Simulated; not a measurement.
# NaCl₃ (Pm-3n): band-structure transport figures

Data:

```
NaCl3
1.0
    5.40558     0.00000     0.00000
    0.00000     5.40558     0.00000
    0.00000     0.00000     5.40558
Na Cl
2 6
Cartesian
  2.70279   2.70279   2.70279
  0.00000   0.00000   0.00000
  2.70279   0.00000   4.05418
  2.70279   0.00000   1.35139
  4.05418   2.70279   0.00000
  1.35139   2.70279   0.00000
  0.00000   4.05418   2.70279
  0.00000   1.35139   2.70279
```

Method: PBEsol, rigid bands (plane waves, PAW, scalar-relativistic). Geometry: cell and atoms relaxed with PBEsol.

```json
{
 "density of states at the Fermi level": "4.04 states/(eV·cell), both spins",
 "bare Sommerfeld coefficient": "1.19 mJ/(mol of atoms·K²)",
 "drude_plasma_energy": "4.6 eV",
 "root-mean-square Fermi velocity": "5.6e5 m/s",
 "resistivity times τ": "24 ×10⁻²² Ω·m·s"
}
```

A metal at this level (no band gap); rigid bands, thermally averaged at 300 K, both spins. Spin-orbit coupling is left out. τ is one relaxation time for all states.

Computed structure with no diffraction record at hand here (it may be known, metastable or hypothetical): NaCl3 (Pm-3n).
